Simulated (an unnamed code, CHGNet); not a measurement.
For InSe (P-6m2, No. 187; cell taken from a computed entry), the machine-learned potential CHGNet 0.3.0 (trained on PBE and PBE+U data) gives:

```
Property               Result
-------------------  --------
lattice parameter a   4.125 Å
lattice parameter c  17.241 Å
```

What does r²SCAN in the unnamed code (plane waves, PAW) give for the same quantities?


- lattice constant a: 4.043 Å (falls by 2.0 %)
- lattice parameter c: 17.393 Å (grows by 0.9 %)

Changes are worked out from the printed values.

Unless a cell is named, each level is at its own relaxed cell (CHGNet 0.3.0 31.76, r²SCAN 30.78 Å³/atom).

Caveats: the cell comes from a level without a dispersion term, which matters for the spacing of layers, chains or molecules (r²SCAN); the relaxation could not lower the start's symmetry, so the cell can be a saddle point above a distorted one (CHGNet 0.3.0). The unnamed code's density-functional and Hartree–Fock values are scalar-relativistic unless marked +SOC, with PAW data made under PBE.

The unnamed code is a first-principles code.
